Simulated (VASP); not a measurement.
## Band gap of diamond and zinc-blende semiconductors: r2SCAN against PBE

VASP (plane waves, PAW); cells keep the symmetry of their structure type. No spin-orbit coupling. PBE gaps are read over mesh and path in cells relaxed at that level, r2SCAN gaps over mesh and path in cells relaxed at that level. The two cells differ, so the slope holds a volume effect too.

Here x stands for PBE gap and y for r2SCAN gap.

```csv
solid,PBE gap (eV),r2SCAN gap (eV),cut-off (eV)
GaAs,0.15,?,520
InP,0.44,1.04,520
GaP,1.58,1.86,520
ZnS,2.01,2.72,520
BeS,3.15,3.61,520
AlN,3.31,3.94,520
C,4.12,4.33,520
```

Taking a straight line for y over the 6 complete rows: With u = x - 2.4, the rows have u = -1.9600, -0.8200, -0.3900, 0.7500, 0.9100, 1.7200. Means: u 0.035000, y 2.917. About the means, the sum of products is 8.5036 and the sum of squares of u is 9.0077; the slope is their ratio. Least squares gives y = 2.884 + 0.9440·u. Residuals (row less fit): 0.006, -0.250, 0.204, 0.018, 0.197, -0.178; standard error 0.209 (degrees of freedom: 4). The slope is 0.944 with a standard error of 0.070.

### Question
What does the fit predict for y at x = 0.15, and how far is the calculated value from it?

### Answer
u = -2.2500, so y = 2.884 + 0.9440 × (-2.2500) = 0.760 eV. The calculation gives 0.93 eV, 0.170 eV above the prediction (5.0 % of the range of y in the table). The row lies outside the fitted rows, so this is an extrapolation. From the scatter of the fitted rows alone, a prediction at this place has a standard error of 0.276 eV, so the miss is 0.6 times that.

AlN is here a metastable form; wurtzite is the usual one. Spin-orbit coupling is left out, which can shift this property for GaAs, InP. Left out of the series because the gap is closed or under 0.1 eV at PBE or r2SCAN: HgTe, Ge, GaSb. The rows are a random draw from the solids of this series computed here; series whose standard error about the line passes 12 to 30 % of the range of y, or with no trend, aren't shown in this form.
